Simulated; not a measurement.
Adsorption energy and surface dipole of N on the 1x1 (0001) surface of epsilon TaN (cut with top plane 2 Ta), one in a 1x1 cell, started at the site 'over N at depth 1.4 Å', worked from the runs' numbers; total energies count from the potentials' own zero.

Host crystal: epsilon TaN, a metal or without a clear band gap (PBE).

Level of theory: PBE (plane waves to 420 eV, PAW).

Model: 21-atom slab, 8.7 Å thick at the start under the adsorbate (thin: gaps and levels are the slab's own), 6x6x1 mesh, Fermi-Dirac 0.1 eV, dipole correction, 8 atoms held, the rest relaxed; symmetry of the start imposed; no spin, no spin-orbit, no U, no dispersion correction. At the end it is bonded to 2 Ta. In PBE it is, or lies within 0.03 eV of, the lowest of the starts that converged.

```tsv
quantity	value
slab with the adsorbate	-113107.672 eV
clean slab, same cell and mesh	-112721.283 eV
reference, ½ N2(g)	-384.013 eV
area of the cell	23.66 Å²
change of the step from the bottom to the top vacuum level	1.156 eV
```

Question: What is the adsorption energy against this reference?

Answer: E(slab + adsorbate) − E(slab) − E(reference) = -2.38 eV, so in this state the adsorbate is more stable than in the reference, at a coverage of 4.23 a nm².

Question: What dipole does adsorption add to the slab along the outward normal (Helmholtz relation, ε₀ = 0.005526 e/(V·Å))?

Answer: p = −ε₀·A·ΔV = -0.151 e·Å = -0.73 D; its negative end points to the vacuum, which raises the vacuum level.
